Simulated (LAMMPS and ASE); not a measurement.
Interatomic potentials scored against PBE on 5 thermal frames of TiC (rock salt), 64 atoms, from DFT MD at 1700 K and 0 GPa (started from the crystal; by its diffusion the run was solid).

Reference: DFT, PBE, plane waves, the unnamed code's default PAW set, run with the unnamed code at one k-point, whose own sampling error enters the misses (most for metals); rms force 1.48 eV/Å, static pressure -2.2 GPa, which carries the basis error of a finite cutoff. Potentials ran in LAMMPS and ASE. The MPtrj networks were trained on PBE and PBE+U, and their training set holds relaxations of crystals, many of these compositions among them. Potentials trained on another functional, or fitted to measurement, also carry the gap between that and the reference.

- CHGNet 0.3.0: CHGNet 0.3.0, trained on MPtrj (PBE and PBE+U)
- CHGNet r2SCAN: CHGNet transfer-learned on r2SCAN data
- SevenNet-0: SevenNet-0, trained on MPtrj
- SevenNet-l3i5: SevenNet-l3i5, trained on MPtrj

```csv
potential,force RMSE (eV/Å),RMSE over rms force,force correlation,relative energy RMSE (meV/atom),static pressure miss (GPa)
SevenNet-l3i5,0.30,0.20,0.98,2.8,+0.3
CHGNet 0.3.0,0.37,0.25,0.97,4.1,+0.4
SevenNet-0,0.38,0.26,0.98,3.2,-1.2
CHGNet r2SCAN,0.57,0.39,0.96,5.3,-2.4
```
